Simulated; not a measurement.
We consider CsCl-type TiCo, described by r²SCAN+rVV10 (PAW).

Input file:

Input:
```yaml
crystal:
  lattice:
    - [2.9814882501, 0.0, 0.0]
    - [0.0, 2.9814882501, 0.0]
    - [0.0, 0.0, 2.9814882501]
  atoms:
    - { symbol: Ti, position: [0.0, 0.0, 0.0] }
    - { symbol: Co, position: [0.5, 0.5, 0.5] }
basis:
  ecutwfc: 560
  ecutrho_ratio: 4
  xc_grid: 3
kpoints:
  mp_grid: { grid: [18, 18, 18] }
hamiltonian:
  xc: r2scan
  dispersion: rvv10
  pseudopotentials: { kind: paw }
scf:
  occupations: { method: fermi_dirac, width: 0.05 }
  convergence: { dr2_threshold: 0.0000000002 }
output:
  forces: true
  stress: true
  eigenvalues: true
```

Task: How many irreducible k-points, plane waves at Γ does the program set up, and what pressure does the run end with?

Result: 220 irreducible k-points, 799 plane waves at Γ; P = -7.17 GPa, so the cell is stretched on average and its volume would shrink at this level.

The run printed, among other lines:

```
Crystal: 2 atoms, lattice volume = 26.503 Å³
Basis set: ecut = 560 eV, 799 PW (Γ), exchange–correlation on 72×72×72 points (27 copies of the dense FFT grid, shifted against one another)
Bands: 19, of which v1, the nominal top of the filled ones, is band 15 counted from 1 (14 counted from 0)
Symmetry: 48 space group operations
Space group: Pm-3m (ITA 221), of the structure as read, at distance tolerance 3.0e-5 Å
k-points: 220 of 5832
Functional: x = r2scan, c = r2scan + rvv10(b = 11.95, C = 0.0093); τ floored in thin density (d = 2e-4 eV/Å³)
SCF iter   1: F=—  HF=-7634.806501 eV  |F-HF|=—  |Δ(HF+E_count)|=         —  Δρ=6.41e-2  dr2=1.12e0  dr2_τ=5.35e-2
SCF iter   2: F=—  HF=-7635.149636 eV  |F-HF|=—  |Δ(HF+E_count)|=   3.43e-1  Δρ=1.88e-1  dr2=7.74e0  dr2_τ=1.43e-1
  ...
SCF iter  10: F=—  HF=-7634.793558 eV  |F-HF|=—  |Δ(HF+E_count)|=   2.08e-7  Δρ=1.90e-6  dr2=5.57e-10  dr2_τ=3.97e-11
SCF iter  11: F=-7634.793558 eV  HF=-7634.793558 eV  |F-HF|=4.27e-11  |Δ(HF+E_count)|=  9.82e-11  Δρ=5.03e-7  dr2=5.64e-11  dr2_τ=1.50e-12
SCF 1 converged in 11 iterations: F = -7634.793558 eV  dr2 = 5.64e-11
SCF converged after 11 iterations
Free energy (F): -7634.793558 eV
Internal energy: -7634.769715 eV  (E = F + TS)
E sigma→0 (E₀):  -7634.781637 eV
Fermi energy:    16.701750 eV
--- Forces (eV/Å), atoms counted from 1 ---
  atom   1  Ti    -0.00000000     0.00000000     0.00000000
  atom   2  Co     0.00000000     0.00000000     0.00000000
--- Stress (GPa, compression-positive) ---
       -7.168099       0.000000       0.000000
        0.000000      -7.168099       0.000000
        0.000000       0.000000      -7.168099
  P = ⅓ Tr σ = -7.1681 GPa (-71.681 kbar)
```

The cell is one volume of an energy–volume scan, off the minimum.

The PAW data were made under PBE.

Cost on a shared machine: around 19 core-seconds (rough).

The program is an electronic-structure code.
